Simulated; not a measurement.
Starting structure for N on the 1x1 (101) (indexed on the two-atom tetragonal cell) surface of TiAl (cut with top plane Al + Ti), one in a 2x1 cell, started at the site 'hollow Al-Ti-Ti over Al at depth 4.7 Å'.

```xyz
17
Lattice="5.6510 0.0000 0.0000 0.0000 4.9523 0.0000 0.0000 0.0000 26.0000" Properties=species:S:1:pos:R:3 pbc="T T T"
Al     0.0000     3.2727     9.4538
Al     2.8255     3.2727     9.4538
Ti     1.4127     0.8065     9.5916
Ti     4.2382     0.8065     9.5916
Al     0.0000     1.7228    11.8277
Al     2.8255     1.7228    11.8277
Ti     1.4127     4.1996    11.8549
Ti     4.2382     4.1996    11.8549
Al     0.0000     0.1215    14.1723
Al     2.8255     0.1215    14.1723
Ti     1.4127     2.5970    14.1451
Ti     4.2382     2.5970    14.1451
Al     0.0000     3.5239    16.5462
Al     2.8255     3.5239    16.5462
Ti     1.4127     1.0378    16.4084
Ti     4.2382     1.0378    16.4084
N      2.8255     1.8794    18.1262
```

The numbers are results of PBE (plane waves to 420 eV, PAW), not measurements.

Set-up: 17 atoms, 7.1 Å thick at the start under the adsorbate (thin: gaps and levels are the slab's own); mesh 5x6x1; 0.1 eV smearing; dipole correction on; 8 atoms held, the rest relaxed; start symmetry kept, larger cells not searched; no spin, no spin-orbit, no U, no dispersion correction. Held atoms (counted from 1): 1, 2, 3, 4, 5, 6, 7, 8.

Problem. Which atoms move most when this structure relaxes, how far, and what energy is gained?

Solution. the energy falls by 2.79 eV. At the end it is bonded to Al + 2 Ti. In PBE it is, or lies within 0.03 eV of, the lowest of the starts that converged. Moves over a fifth of the largest (Å, atoms counted from 1):

```
atom     Δx     Δy     Δz
----  -----  -----  -----
N17    0.00  -0.17  -0.58
Ti15   0.03  -0.05   0.14
Ti16  -0.03  -0.05   0.14
Al14   0.00  -0.14  -0.02
```

Path of the relaxation:

| step | E − E_final (eV) | largest force component (eV/Å) |
|---|---|---|
| 1 | 2.790 | 5.258 |
| 2 | 1.136 | 4.559 |
| 3 | 0.565 | 2.894 |
| 4 | 0.248 | 2.191 |
| 5 | 0.011 | 0.250 |
| 6 | 0.002 | 0.121 |
| 7 | 0.000 | 0.028 |
| 8 | 0.000 | 0.028 |
